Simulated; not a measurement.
**SnO under a change: isotropic strain −1.78 %**

Consider SnO in the litharge type structure (space group P4/nmm, No. 129; a = 3.770 Å, c = 4.560 Å; layered, stacked along the Cartesian z axis).

Modification: an isotropic linear strain of −1.78 %, atoms relaxed at fixed cell.

Method: PBEsol-D3(BJ), spin-orbit coupling left out. k-mesh 12×12×10 (Γ-centred); smearing 0.05 eV (Fermi–Dirac).

```csv
quantity,base,changed,shift
volume per atom,16.20 Å³,15.35 Å³,-0.85 Å³
space group,P4/nmm (No. 129),P4/nmm (No. 129),–
shortest interatomic distance,2.211 Å,2.192 Å,-0.019 Å
energy relative to the base (free energy F),0 meV/atom,+8.4 meV/atom,+8.4 meV/atom
"pressure (mean of the normal stresses, compression positive)",0.0 GPa,3.5 GPa,+3.5 GPa
band gap,zero,zero,–
```

Final structure:

```yaml
crystal:
  lattice:
    - [3.70295, 0.00000, 0.00000]
    - [0.00000, 3.70295, 0.00000]
    - [0.00000, 0.00000, 4.47869]
  atoms:
    - { symbol: Sn, position: [0.50000, 0.00000, 0.26189] }
    - { symbol: Sn, position: [0.00000, 0.50000, 0.73811] }
    - { symbol: O, position: [0.00000, 0.00000, 0.00000] }
    - { symbol: O, position: [0.50000, 0.50000, 0.00000] }
```

Cost of the whole job for the changed cell (relaxation, final SCF and bands): roughly 90 core-seconds.

Whether these cells are dynamically stable was not tested. The final runs are not spin-polarised. The zero or small gap of SnO can change with the level of theory.
